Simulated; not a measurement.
```
CELL_PARAMETERS angstrom
      2.70017     0.00000     0.00000
     -1.35008     2.33841     0.00000
      0.00000     0.00000    26.59883
ATOMIC_POSITIONS crystal
  V  0.00000 0.00000 0.00000
  V  0.33333 0.66667 0.08362
  V  0.66667 0.33333 0.16687
  V  0.00000 0.00000 0.25000
  V  0.33333 0.66667 0.33313
  V  0.66667 0.33333 0.41638
  V  0.00000 0.00000 0.50000
  V  0.66667 0.33333 0.58362
  V  0.33333 0.66667 0.66687
  V  0.00000 0.00000 0.75000
  V  0.66667 0.33333 0.83313
  V  0.33333 0.66667 0.91638
```

All values below come from PBE (plane waves to 420 eV, PAW). Scalar-relativistic, without spin–orbit coupling; the runs are not spin-polarised. Its k-point mesh 27×27×4, Fermi–Dirac width 0.1 eV.

Problem. This stack holds a planar fault. Which, and at what energy?

Solution. 2 × twin boundary in 3C of V (in a parent form that need not be the stable one), layers hccccchccccc; about 60 mJ/m² each.
